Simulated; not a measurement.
## Unnamed-code run on MgS (Fm-3m, 2 atoms in the cell): self-consistent single point

Level of theory: PBE0, PAW files made with PBE (plane waves; the unnamed code).

The input file:

Unnamed-code input:
```yaml
# MgS
crystal:
  lattice:
    - [0.000000, 2.548666, 2.548666]
    - [2.548666, 0.000000, 2.548666]
    - [2.548666, 2.548666, 0.000000]
  atoms:
    - { symbol: Mg, position_ang: [0.000000, 0.000000, 0.000000] }
    - { symbol: S, position_ang: [2.548666, 2.548666, 2.548666] }
basis:
  ecutwfc: 420.0
kpoints:
  mp_grid:
    grid: [7, 7, 7]
hamiltonian:
  xc: pbe0
  pseudopotentials:
    paw: { folder: ./paw }
    kind: paw
scf:
  occupations:
    method: fixed
output:
  forces: true
  eigenvalues: true
  stress: true
```

Log, with long lists cut:

```
WARN output.stress: scf.convergence.dr2_threshold = 1e-7 eV (the SCF's general default) is looser than the 2e-10 eV advised for a printed stress (1e-10 eV for …
WARN output.stress: scf.exx.energy_threshold = 1e-6 eV is looser than the 2e-8 eV advised for a stress under a hybrid functional (1e-8 eV for each atom of the …
WARN dft: RAYON_NUM_THREADS=1 ignored (pool sized by the plan → 1); use --threads N
Pseudopotentials: kind: paw
Pseudopotential: Mg, paw, valence charge 10
Pseudopotential: S, paw, valence charge 6
davidson cushion auto → on  (no smearing: the cushion is to keep the highest requested band from converging to the state above it …
Crystal: 2 atoms, lattice volume = 33.111 Å³
Basis set: ecut = 420 eV, 645 PW (Γ), exchange–correlation on 50×50×50 points (8 copies of the dense FFT grid, shifted against one another)
Bands: 12, of which v1, the nominal top of the filled ones, is band 8 counted from 1 (7 counted from 0)
Symmetry: 48 space group operations
Space group: Fm-3m (ITA 225), of the structure as read, at distance tolerance 3.2e-5 Å
k-points: 20 of 343
PAW frozen core: Mg, regenerated for the run's functional, and the local potential with it
PAW frozen core: S, regenerated for the run's functional, and the local potential with it
Initial density: superposition of atomic densities (chi_scale 0.1, normalization cell, long waves kept (reshape's long-wave potential 0.00 eV rms))
Initial wavefunctions: pseudopotential atomic-orbital guess
Eigensolver: davidson
Functional: x = pbe(κ = 0.804, μ = 0.2195149727645171), c = pbe(β = 0.06672455060314922), warm-up for x = 0.75 pbe(κ = 0.804, μ = 0.2195149727645171) + 0.25 exact, c = pbe(β = 0.06672455060314922)
   [... inner SCF lines left out ...]
SCF 1 stopped early in 4 iterations: F = -2828.692892 eV  dr2 = 6.55e-5
Functional: x = 0.75 pbe(κ = 0.804, μ = 0.2195149727645171) + 0.25 exact, c = pbe(β = 0.06672455060314922)
Exchange kernel: α = 0.2500, full range, Wigner–Seitz truncation, v(0) = 17515.4271 eV·Å³, q-mesh 7×7×7, nearest image of the exchange supercell L = 25.23 Å, …
SCF 2 stopped early in 5 iterations: F = -2830.098495 eV  dr2 = 1.84e-6
hybrid outer 1: dexx = +3.519e-3 eV, tail = 3.62e-5 eV
Exchange kernel: α = 0.2500, full range, Wigner–Seitz truncation, v(0) = 17515.4271 eV·Å³, q-mesh 7×7×7, nearest image of the exchange supercell L = 25.23 Å, …
SCF 3 converged in 3 iterations: F = -2830.098479 eV  dr2 = 2.48e-9
hybrid outer 2: dexx = +1.345e-7 eV, tail = 2.24e-8 eV, Δε = 2.98e-3 eV (about 1.72e-4 eV left of the loop's levels)
hybrid SCF converged: 2 outer / 8 inner (+4 warm-up), last move |dexx| = 1.34e-7 eV, tail = 2.24e-8 eV
Stability not checked (fock_operator)
Free energy (F): -2830.098479 eV
Frozen-core exchange: fock
Harris-Foulkes:  -2830.098479 eV  (|F-HF|=2.74e-9)
Internal energy: -2830.098479 eV  (E = F + TS)
E sigma→0 (E₀):  -2830.098479 eV
Fermi energy:    6.064783 eV
--- Per-component energies (eV) ---
  E_band       = -369.759899
  E_kinetic    = 180.042294
  E_local      = -1733.047806  (includes V_loc(G=0)·N_el)
  E_nonlocal   = 228.165679
  E_hartree    = 588.903594
  E_xc         = -91.031665
  E_vxc        = -93.123961  (∫ρ·V_xc dr)
  E_exx        = -69.809131  (= α·E_x^exact, valence–valence)
  E_paw        = -867.761058  (= ΣΔE_a)
  E_vpaw       = 10.013423  (= ΣTr[D̂ρ^β])
  E_aug_tail   = -0.000157  (compensation charges beyond the density's cutoff)
  E_ewald      = -1065.438242
  E_core_change = -0.121988  (= ΣΔE_core)
  E_smearing   = -0.000000  (= −TS)
  E_closure    = -0.000000  (closes the sum)
  Σ components = -2830.098479   (vs F -2830.098479, Δ=-4.55e-13)
--- Forces (eV/Å), atoms counted from 1 ---
  atom   1  Mg    -0.00000000    -0.00000000    -0.00000000
  atom   2  S      0.00000000    -0.00000000    -0.00000000
  max |Σ_I F_I| component: 3.16e-30 eV/Å
--- Stress (GPa, compression-positive) ---
        5.092552       0.000000      -0.000000
        0.000000       5.092552      -0.000000
       -0.000000       0.000000       5.092552
  P = ⅓ Tr σ = 5.0926 GPa (50.926 kbar)
  The stress holds the Pulay correction. Without it, at fixed plane waves, as pw.x and ABINIT print it: P = 5.0585 GPa
--- Band table (eV; the first three rows and the last of 20) ---
  k-point 0: bands = ["-73.4740", "-38.3713", "-38.3713", "-38.3713", "-8.3491", "6.0648", "6.0648", "6.0648", "12.1403", "15.8660", "15.8660", "15.8660"]
  k-point 1: bands = ["-73.4739", "-38.3732", "-38.3715", "-38.3715", "-8.1108", "4.6212", "5.9039", "5.9039", "13.0412", "15.6384", "16.2118", "16.2118"]
  k-point 2: bands = ["-73.4737", "-38.3774", "-38.3719", "-38.3719", "-7.4857", "2.2648", "5.5850", "5.5850", "12.9238", "15.6844", "15.6844", "17.4165"]
  k-point 19: bands = ["-73.4732", "-38.3781", "-38.3776", "-38.3744", "-6.2546", "2.0088", "2.1347", "3.8803", "13.0209", "15.4237", "16.9718", "16.9843"]
```

The run converged, with 12 iterations in all over 3 SCF loops.

The starting cell comes from a database of computed structures (which also holds hypothetical and non-ambient phases and stackings), without a prior relaxation at this level. Its lattice was rescaled by a random factor within 2.5 % of one. With a pressure of about 5 GPa the cell is away from its equilibrium volume at this level. The unnamed code's pressure includes its estimate of the finite-basis (Pulay) stress. Another mesh or the band path of this cell gives a smaller gap than the levels on this 7×7×7 mesh, so a gap read from them is too large.

Cost on one core of a shared machine: roughly 30 s.
